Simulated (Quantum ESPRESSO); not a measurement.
# Input and output of a self-consistent single point for AlN (P6_3mc, 8 atoms in the cell) (Quantum ESPRESSO)

Method of the run: PBE, GBRV 1.5 ultrasoft (PBE) pseudopotentials (plane waves; Quantum ESPRESSO 7.5).

The input file:

```fortran
&CONTROL
  calculation = 'scf'
  prefix = 'run'
  outdir = './out'
  pseudo_dir = './'
  tprnfor = .true.
  tstress = .true.
/
&SYSTEM
  ibrav = 0
  nat = 8
  ntyp = 2
  ecutwfc = 40
  ecutrho = 200
  occupations = 'smearing'
  smearing = 'fd'
  degauss = 0.0036749
/
&ELECTRONS
  conv_thr = 1e-8
  mixing_beta = 0.7
/
ATOMIC_SPECIES
Al    26.9815  al_pbe_v1.uspp.F.UPF
N     14.0070  n_pbe_v1.2.uspp.F.UPF
ATOMIC_POSITIONS {bohr}
Al    0.0000000000    0.0000000000    0.0000000000
Al    0.0000000000    0.0000000000    9.9769186791
Al    3.0475565929    1.7595076193   14.9689697093
Al    0.0000000000    3.5190152386    4.9920510303
N     0.0000000000    0.0000000000   16.2057085488
N     0.0000000000    0.0000000000    6.2287898697
N     3.0475565929    1.7595076193   11.2397970455
N     0.0000000000    3.5190152386    1.2628783664
K_POINTS {automatic}
12 12 3  0 0 0
CELL_PARAMETERS {angstrom}
   3.2253949958     0.0000000000     0.0000000000
  -1.6126974979     2.7932740036     0.0000000000
   0.0000000000     0.0000000000    10.5591160000
```

Output (repeated stretches shortened):

```
     Message from routine setup:
     using ibrav=0 with symmetry is DISCOURAGED, use correct ibrav instead
     G-vector sticks info
     --------------------
     sticks:   dense  smooth     PW     G-vecs:    dense   smooth      PW
     Sum         511     421    121                30671    21969    3741

     bravais-lattice index     =            0
     lattice parameter (alat)  =       6.0951  a.u.
     unit-cell volume          =     641.9787 (a.u.)^3
     number of atoms/cell      =            8
     number of atomic types    =            2
     number of electrons       =        32.00
     number of Kohn-Sham states=           20
     kinetic-energy cutoff     =      40.0000  Ry
     charge density cutoff     =     200.0000  Ry
     scf convergence threshold =      1.0E-08
     mixing beta               =       0.7000
     number of iterations used =            8  plain     mixing
     Exchange-correlation= SLA  PW   PBE  PBE
                           (   1   4   3   4   0   0   0)

     crystal axes: (cart. coord. in units of alat)
               a(1) = (   1.000000   0.000000   0.000000 )
               a(2) = (  -0.500000   0.866025   0.000000 )
               a(3) = (   0.000000   0.000000   3.273744 )

     reciprocal axes: (cart. coord. in units 2 pi/alat)
               b(1) = (  1.000000  0.577350 -0.000000 )
               b(2) = (  0.000000  1.154701  0.000000 )
               b(3) = (  0.000000 -0.000000  0.305461 )

     ./al_pbe_v1.uspp.F.UPF
     Pseudo is Ultrasoft + core correction, Zval =  3.0
     Using radial grid of  893 points,  3 beta functions with:
     Q(r) pseudized with  8 coefficients,  rinner =    0.900   0.900   0.900
                                                       0.900   0.900

     ./n_pbe_v1.2.uspp.F.UPF
     Pseudo is Ultrasoft + core correction, Zval =  5.0
     Using radial grid of  729 points,  4 beta functions with:
     Q(r) pseudized with  8 coefficients,  rinner =    0.900   0.900   0.900

     atomic species   valence    mass     pseudopotential
     Al                3.00    26.98150     Al( 1.00)
     N                 5.00    14.00700     N ( 1.00)

     12 Sym. Ops. (no inversion) found ( 6 have fractional translation)

   Cartesian axes

     site n.     atom                  positions (alat units)
         1        Al     tau(   1) = (   0.0000000   0.0000000   0.0000000  )
         2        Al     tau(   2) = (   0.0000000   0.0000000   1.6368718  )
         3        Al     tau(   3) = (   0.5000000   0.2886751   2.4558969  )
         4        Al     tau(   4) = (   0.0000000   0.5773503   0.8190252  )
         5        N      tau(   5) = (   0.0000000   0.0000000   2.6588035  )
         6        N      tau(   6) = (   0.0000000   0.0000000   1.0219318  )
         7        N      tau(   7) = (   0.5000000   0.2886751   1.8440670  )
         8        N      tau(   8) = (   0.0000000   0.5773503   0.2071952  )

     number of k points=    38  Fermi-Dirac smearing, width (Ry)=  0.0037
                       cart. coord. in units 2pi/alat
        k(    1) = (   0.0000000   0.0000000   0.0000000), wk =   0.0046296
        k(    2) = (   0.0000000   0.0000000   0.1018202), wk =   0.0092593
        k(    3) = (   0.0000000   0.0962250   0.0000000), wk =   0.0277778
   [... 35 lines left out ...]

     Dense  grid:    30671 G-vectors     FFT dimensions: (  27,  27,  90)

     Smooth grid:    21969 G-vectors     FFT dimensions: (  25,  25,  90)

     Initial potential from superposition of free atoms

     starting charge      31.9901, renormalised to      32.0000

     Self-consistent Calculation

     iteration #  1     ecut=    40.00 Ry     beta= 0.70
     Davidson diagonalization with overlap
     ethr =  1.00E-02,  avg # of iterations =  2.1

     total energy              =    -107.11769927 Ry
     estimated scf accuracy    <       2.34283281 Ry

     iteration #  2     ecut=    40.00 Ry     beta= 0.70
     Davidson diagonalization with overlap
     ethr =  7.32E-03,  avg # of iterations =  2.0

     total energy              =    -107.85961605 Ry
     estimated scf accuracy    <       1.96380731 Ry

     iteration #  3     ecut=    40.00 Ry     beta= 0.70
     Davidson diagonalization with overlap
     ethr =  6.14E-03,  avg # of iterations =  2.0

     total energy              =    -108.14113645 Ry
     estimated scf accuracy    <       0.02451831 Ry

   [... 8 blocks of this kind left out ...]

     iteration # 12     ecut=    40.00 Ry     beta= 0.70
     Davidson diagonalization with overlap
     ethr =  4.74E-10,  avg # of iterations =  2.6

     total energy              =    -108.15584258 Ry
     estimated scf accuracy    <       0.00000002 Ry

     iteration # 13     ecut=    40.00 Ry     beta= 0.70
     Davidson diagonalization with overlap
     ethr =  7.78E-11,  avg # of iterations =  2.0

     End of self-consistent calculation

          k = 0.0000 0.0000 0.0000 (  2729 PWs)   bands (ev):

    -8.6394  -7.9633  -7.8655  -6.9305   0.2651   2.5178   2.5883   5.1585
     5.1585   5.3555   5.3555   5.4771   5.4771   5.6552   5.6961   5.6961
     8.8013  10.9699  11.2637  11.6943

          k = 0.0000 0.0000 0.1018 (  2740 PWs)   bands (ev):

    -8.5521  -8.3008  -7.4671  -7.0866   0.5732   1.4002   3.8439   5.0510
     5.1900   5.1900   5.2750   5.2750   5.5631   5.5631   5.6591   5.6591
     9.3262  10.2771  11.5839  11.6923

   [... 36 blocks of this kind left out ...]

     the Fermi energy is     7.2324 ev

!    total energy              =    -108.15584258 Ry
     estimated scf accuracy    <          3.5E-09 Ry
     smearing contrib. (-TS)   =      -0.00000000 Ry
     internal energy E=F+TS    =    -108.15584258 Ry

     The total energy is F=E-TS. E is the sum of the following terms:
     one-electron contribution =      -9.55232755 Ry
     hartree contribution      =      23.72509655 Ry
     xc contribution           =     -38.94761657 Ry
     ewald contribution        =     -83.38099502 Ry

     convergence has been achieved in  13 iterations

     Forces acting on atoms (cartesian axes, Ry/au):

     atom    1 type  1   force =     0.00000000    0.00000000    0.00977031
     atom    2 type  1   force =     0.00000000    0.00000000    0.00977031
     atom    3 type  1   force =     0.00000000    0.00000000   -0.00245310
     atom    4 type  1   force =     0.00000000   -0.00000000   -0.00245310
     atom    5 type  2   force =    -0.00000000    0.00000000    0.00107494
     atom    6 type  2   force =     0.00000000   -0.00000000    0.00107494
     atom    7 type  2   force =    -0.00000000    0.00000000   -0.00839214
     atom    8 type  2   force =     0.00000000   -0.00000000   -0.00839214

     Total force =     0.018604     Total SCF correction =     0.000017

          total   stress  (Ry/bohr**3)                   (kbar)     P=     -166.71
  -0.00109171  -0.00000000   0.00000000         -160.60       -0.00        0.00
  -0.00000000  -0.00109171   0.00000000           -0.00     -160.60        0.00
   0.00000000  -0.00000000  -0.00121630            0.00       -0.00     -178.92

   JOB DONE.
```

The run converged in 13 iterations.

The starting cell was generated: these elements placed on a structure prototype, without a prior relaxation; it need not be a known phase or ordering of this composition. Its lattice was rescaled by a random factor within 2.5 % of one. With a pressure of about -17 GPa the cell is away from its equilibrium volume at this level.

Cost on one core of a shared machine: roughly 40 s.
